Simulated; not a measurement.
GaSe (P-6m2, No. 187), treated with r²SCAN0 (PAW).

Run with plane-wave cutoff 520 eV, 9×9×2 k mesh (along the axes of the cell as run), Fermi–Dirac smearing 0.01 eV, scalar-relativistic PAW data made under PBE.

Cell (relaxed with PBEsol):

```
CELL_PARAMETERS angstrom
      3.74687     0.00000     0.00000
     -1.87343     3.24488     0.00000
      0.00000     0.00000    16.34031
ATOMIC_POSITIONS crystal
  Ga 0.00000 0.00000 0.07443
  Ga 0.00000 0.00000 0.92557
  Ga 0.66667 0.33333 0.42557
  Ga 0.66667 0.33333 0.57443
  Se 0.66667 0.33333 0.85385
  Se 0.66667 0.33333 0.14615
  Se 0.33333 0.66667 0.64616
  Se 0.33333 0.66667 0.35384
```

Task: Predict the band gap.

Result: 
* **band gap**: 2.94 eV (on the SCF k mesh)

Note: cell and atoms aren't relaxed at this level (largest force component 0.28 eV/Å, pressure -0.4 GPa); the cell has widely spaced layers and the level no dispersion term, so their spacing and the moduli can rest on weak binding.

Spin–orbit coupling is not included.

Cost on a shared machine: roughly 30 core-minutes.
